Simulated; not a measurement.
The starting structures come from a database of crystals and need not be the phases stable at ambient conditions.

 Where the default PAW files enter, the runs use the earlier of the program's two default sets.

Consider the following.

```xyz
2
Lattice="4.5707 0.0000 0.0000 0.0000 4.5707 0.0000 2.2854 2.2854 3.2320" Properties=species:S:1:pos:R:3 pbc="T T T"
Mg     0.0000     0.0000     0.0000
Te     2.2854     4.5707     1.6160
```

Space group of this cell: F-43m, zinc blende. The cell is taken as given.

Computed with PBEsol (plane waves, PAW).

The current runs along the normal of the first two printed vectors; no spin-orbit coupling. Scaled by the factor s: both lengths across the current (ions clamped). Meshes 10×10×10 and 8×8 across the current in all rows.

```json
[
 {"s": "0.98", "mean pressure (GPa)": "1.1", "slowest mid-gap decay constant κ (1/Å)": "?"},
 {"s": "1.00", "mean pressure (GPa)": "-0.4", "slowest mid-gap decay constant κ (1/Å)": "0.161"},
 {"s": "1.02", "mean pressure (GPa)": "-1.7", "slowest mid-gap decay constant κ (1/Å)": "0.152"}
]
```

Problem. Take the slope of the slowest mid-gap decay constant κ against ln s from the two given rows, extrapolate to s = 0.98, and say what the run there gives.

Solution. Slope = (0.152 − 0.161) / ln 1.02 = -0.454 1/Å. The line gives 0.161 + (-0.454) × ln 0.98 = 0.170 1/Å. The run gives 0.169 1/Å, which agrees with the line within the rounding of the printed values.
